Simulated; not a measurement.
**Response to strain and stress in TiCo3**

Base system: TiCo3 (space group P6_3/mmc, No. 194; ferromagnetic; a cell from a computed database, its experimental status unchecked).

```
CELL_PARAMETERS angstrom
      5.04361     0.00000     0.00000
     -2.52180     4.36789     0.00000
      0.00000     0.00000     4.07870
ATOMIC_POSITIONS crystal
  Ti 0.33333 0.66667 0.25000
  Ti 0.66667 0.33333 0.75000
  Co 0.83798 0.16202 0.25000
  Co 0.16202 0.83798 0.75000
  Co 0.67597 0.83798 0.75000
  Co 0.32403 0.16202 0.25000
  Co 0.83798 0.67597 0.25000
  Co 0.16202 0.32403 0.75000
```

Cartesian axes are those of the cell as printed.

Strains are applied to the cell and any free atomic positions relax; under stress the whole cell relaxes.

The values are results of PBEsol (plane waves to 420 eV, PAW, without spin-orbit coupling), not measurements.

Candidates:
(a) uniaxial stress, 8 GPa compression along z
(b) isotropic strain −2.50 %
(c) isotropic strain −5.22 %

Notes on the quantities. energy relative to the base: free energy F, against the ferromagnetic base. All three candidates ended non-magnetic, so the differences include the loss of magnetism.

Q: Order them by energy relative to the base, lowest first.

A: (a) uniaxial stress, 8 GPa compression along z (-0.3 meV/atom), (b) isotropic strain −2.50 % (+22 meV/atom), (c) isotropic strain −5.22 % (+179 meV/atom)

Other magnetic orders, which the real material may have, were not ruled out. Without a gap, meshes like the base's 11×11×12 leave anisotropic stresses uncertain by several tenths of a GPa, and small strain energies with them. Stability under load was not tested beyond the relaxation. All three candidates started with moments and lost them. The slightly negative energy of (a) doesn't mean that compression stabilises the crystal: the ferromagnetic base is not the lowest state at this level, and a non-magnetic cell relaxed without stress would lie lower still than (a).

The program is a code for electronic structure.
